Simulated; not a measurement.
Input and output of a self-consistent single point for In3Ga (Fm-3m, 4 atoms in the cell) (unnamed code).

Method of the run: LDA (PW92), PAW files made with PBE (plane waves; the unnamed code).

```xyz
4
Lattice="0.0000 3.6656 3.6656 3.6656 0.0000 3.6656 3.6656 3.6656 0.0000" Properties=species:S:1:pos:R:3 pbc="T T T"
In     1.8328     1.8328     1.8328
In     5.4985     5.4985     5.4985
In     3.6656     3.6656     3.6656
Ga     0.0000     0.0000     0.0000
```

Reference input (self-consistent single point, DFT, PBEsol, plane waves, PAW files made with PBE): basis.ecutwfc = 420 eV; kpoints.mp_grid.grid = 10 10 10; hamiltonian.xc = pbesol; hamiltonian.pseudopotentials = {kind: paw} (the program's default PAW files); scf.occupations.method = gaussian; scf.occupations.width = 0.1 eV. This run's input differs from it in these lines:

Unnamed-code input:
```diff
@@ -15,3 +15,3 @@
 hamiltonian:
-  xc: pbesol
+  xc: lda
   pseudopotentials: { paw: { folder: ./paw }, kind: paw }
```

Log, with long lists cut:

```
SCF iter   1: F=—  HF=-20078.517578 eV  |F-HF|=—  |Δ(HF+E_count)|=         —  Δρ=1.59e-2  dr2=3.35e-1  ethr=3.10e-3  ⟨swp⟩=6.2  Hψ=6592  notcnv=0
all-band conjugate gradients solve this SCF's bands
preconditioner: auto → Kerker (q_TF=auto, 2.453 Å⁻¹)
SCF iter   2: F=—  HF=-20078.382864 eV  |F-HF|=—  |Δ(HF+E_count)|=   1.35e-1  Δρ=8.20e-3  dr2=8.02e-2  ethr=6.44e-4  ⟨swp⟩=2.1  Hψ=3285  notcnv=0  defer=54
   [... lines left out ...]
SCF iter   5: F=—  HF=-20078.358200 eV  |F-HF|=—  |Δ(HF+E_count)|=   1.09e-3  Δρ=3.44e-4  dr2=7.02e-5  ethr=3.79e-6  ⟨swp⟩=2.1  Hψ=2646  notcnv=0  defer=54
SCF iter   6: F=—  HF=-20078.358225 eV  |F-HF|=—  |Δ(HF+E_count)|=   2.55e-5  Δρ=5.32e-5  dr2=1.87e-6  ethr=1.35e-7  ⟨swp⟩=2.2  Hψ=2648  notcnv=0  defer=54
SCF iter   7: F=—  HF=-20078.358226 eV  |F-HF|=—  |Δ(HF+E_count)|=   1.02e-6  Δρ=1.49e-5  dr2=1.75e-7  ethr=3.59e-9  ⟨swp⟩=2.0  Hψ=2653  notcnv=0  defer=54
SCF iter   8: F=-20078.358226 eV  HF=-20078.358226 eV  |F-HF|=2.42e-9  |Δ(HF+E_count)|=  7.89e-10  Δρ=2.72e-6  dr2=3.82e-9  ethr=1.92e-10  ⟨swp⟩=8.6  Hψ=6051  notcnv=0
SCF 1 converged in 8 iterations: F = -20078.358226 eV  dr2 = 3.82e-9
Free energy (F): -20078.358226 eV
Internal energy: -20078.346667 eV  (E = F + TS)
E sigma→0 (E₀):  -20078.352447 eV
Entropy (-TS):   -0.011559 eV (-2.890 meV/atom)
Fermi energy:    9.624749 eV
--- Forces (eV/Å), atoms counted from 1 ---
  atom   1  In     0.00000000     0.00000000     0.00000000
   [... zero for the other atoms too ...]
--- Stress (GPa, compression-positive) ---
       -2.703342      -0.000000       0.000000
       -0.000000      -2.703342      -0.000000
        0.000000       0.000000      -2.703342
  P = ⅓ Tr σ = -2.7033 GPa (-27.033 kbar)
  The stress holds the Pulay correction. Without it, at fixed plane waves, as pw.x and ABINIT print it: P = -2.7207 GPa
```

The run converged in 8 iterations. Against the reference run the pressure goes from -1.12 to -2.70 GPa.

The starting cell comes from a database of computed structures (which also holds hypothetical and non-ambient phases and stackings), without a prior relaxation at this level. The unnamed code's pressure includes its estimate of the finite-basis (Pulay) stress.
